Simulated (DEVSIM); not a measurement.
System: Pt/Ta2O5/p-Si capacitor, at 400 K.

Layer 1 from the left is Ta2O5, thickness (nm) 4.50. Layer 2 from the left is Si, thickness (nm) 6500, Na (cm⁻³) 7.8e15.

Metal gate on the left, work function 5.6 eV. Fixed charge at the semiconductor interface 0 cm⁻² (in units of +e); no interface traps.

Constants are typed, rounded textbook-type inputs, not results; the design itself was drawn at random and stands for no fabricated device. Values at 300 K; Nc and Nv go as T^1.5, mobilities as T to minus their exponent, the gap by Varshni's rule with the affinity fixed.

Ta2O5: gap (eV) 4.4, affinity (eV) 3.3, permittivity 24. Si: gap (eV) 1.124, affinity (eV) 4.05, permittivity 11.7, Nc (cm⁻³) 2.86e19, Nv (cm⁻³) 3.1e19, Varshni α (eV/K) 0.000473, Varshni β (K) 636.

Simulated with DEVSIM: 1D Poisson equation in equilibrium, Boltzmann statistics, complete ionisation; no quantum confinement or tunnelling. Metal contacts follow the ideal Schottky-Mott rule: no Fermi-level pinning, no interface dipoles.

Problem. What does the simulation give for the minimum of the low-frequency capacitance, the flat-band voltage?

Solution. minimum of the low-frequency capacitance 0.0460 μF/cm²; flat-band voltage 0.75 V.
